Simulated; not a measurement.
Worked example: relaxation of the atoms of a (110) slab of N2 (cut from a parent of space group no. 205; 16 atoms in the cell).

Level of theory: PBE, PAW files (plane waves).

```
N
1.0
    5.56942     0.00000     0.00000
    0.00000     7.87634     0.00000
    0.00000     0.00000    18.80050
N
16
Direct
  0.94260   0.62500   0.42371
  0.05740   0.62500   0.47173
  0.44260   0.87500   0.36716
  0.55740   0.87500   0.31914
  0.05740   0.18240   0.44772
  0.94260   0.06760   0.44772
  0.55740   0.31760   0.34314
  0.44260   0.43240   0.34314
  0.94260   0.12500   0.63284
  0.05740   0.12500   0.68086
  0.44260   0.37500   0.57629
  0.55740   0.37500   0.52827
  0.05740   0.68240   0.65685
  0.94260   0.56760   0.65685
  0.55740   0.81760   0.55228
  0.44260   0.93240   0.55228
```

Reference input (self-consistent single point, DFT, PBE, plane waves, PAW files): basis.ecutwfc = 30.9 Ry; kpoints.mp_grid.grid = 5 4 1; hamiltonian.xc = pbe; hamiltonian.pseudopotentials = {kind: paw} (the program's default PAW files); scf.occupations.method = cold; scf.occupations.width = 0.02 Ry. This run's input differs from it in these lines:

```diff
@@ -36,2 +36,3 @@
     width: 0.02 Ry
+relax: {}
 output:
```

Output (repeated stretches shortened):

```
   [... SCF lines of the steps left out ...]
relax step   1: F+E_penalty+E_count = -6144.27528544 eV  Δ(F+E_penalty+E_count) = +0.000e0 eV  max|allowed force component| = 6.990e-1 eV/Å  Δτ_max = 0.0000 Å  (8 SCF iters, dr2 threshold 2.50e-6 eV, accepted)
relax step   2: F+E_penalty+E_count = -6144.34112534 eV  Δ(F+E_penalty+E_count) = -6.584e-2 eV  max|allowed force component| = 1.553e-1 eV/Å  Δτ_max = 0.1949 Å  (7 SCF iters, dr2 threshold 3.05e-5 eV, accepted)
   [... lines left out ...]
relax step  26: F+E_penalty+E_count = -6144.41509192 eV  Δ(F+E_penalty+E_count) = -2.409e-4 eV  max|allowed force component| = 4.829e-2 eV/Å  Δτ_max = 0.0114 Å  (5 SCF iters, dr2 threshold 2.25e-5 eV, accepted)
relax step  27: F+E_penalty+E_count = -6144.41522083 eV  Δ(F+E_penalty+E_count) = -1.289e-4 eV  max|allowed force component| = 1.060e-3 eV/Å  Δτ_max = 0.0114 Å  (7 SCF iters, dr2 threshold 2.42e-7 eV, accepted)
relax step  28: F+E_penalty+E_count = -6144.41522085 eV  Δ(F+E_penalty+E_count) = -1.617e-8 eV  max|allowed force component| = 1.067e-3 eV/Å  Δτ_max = 0.0000 Å  (3 SCF iters, accepted)
the relaxation is at rest under the 2 symmetry operations that the run kept from its start: a minimum is not shown …
Stability not checked (fill_not_monotonic)
Free energy (F): -6144.415221 eV
Internal energy: -6144.415221 eV  (E = F + TS)
E sigma→0 (E₀):  -6144.415221 eV
Fermi energy:    -4.146476 eV
--- Forces (eV/Å), atoms counted from 1 ---
  atom   1  N      0.00041985    -0.00052654     0.00039133
  atom   2  N     -0.00034835     0.00041523    -0.00106684
   [... lines left out ...]
    - { symbol: N, position: [0.07950622791203035, 0.6642285780896406, 0.7073234509380114] }
    - { symbol: N, position: [0.9199496084483854, 0.582431336775521, 0.7125137175707071] }
    - { symbol: N, position: [0.580397918184131, 0.8332490564348435, 0.572059115053746] }
    - { symbol: N, position: [0.41909409590979924, 0.913402784159906, 0.5671838878074098] }
```

The run converged. 

Summary of the result:
```
Quantity                                                  Value
------------------------------------------------  -------------
Free energy E − TS (on the zero of these files)   -6144.4152 eV
Top of the valence band (on the code's own zero)       -8.17 eV
Gap on the k-point mesh                                 7.66 eV
Pressure averaged over the cell with its vacuum        0.03 GPa
Largest force (vector length)                        0.002 eV/Å
Relaxation steps                                             28
```

The starting cell comes from a database of computed structures (which also holds hypothetical and non-ambient phases and stackings), without a prior relaxation at this level. The slab is cut from that crystal, and its faces start unrelaxed. Its lattice was rescaled in the plane by a random factor within 2.5 % of one. The cut leaves the N2 molecules whole, and they are closed-shell, so spin polarisation is off. Plain PBE lacks the dispersion forces that hold such a molecular crystal together: in this relaxation the slab thickens, its outermost atoms moving from z = 0.319 and 0.681 to 0.271 and 0.729 (fractions of the cell's height). The relaxed spacing of the molecules is therefore not a guide to the real surface.

Cost on one core of a shared machine: roughly 7 min.

Keys are those of the program.
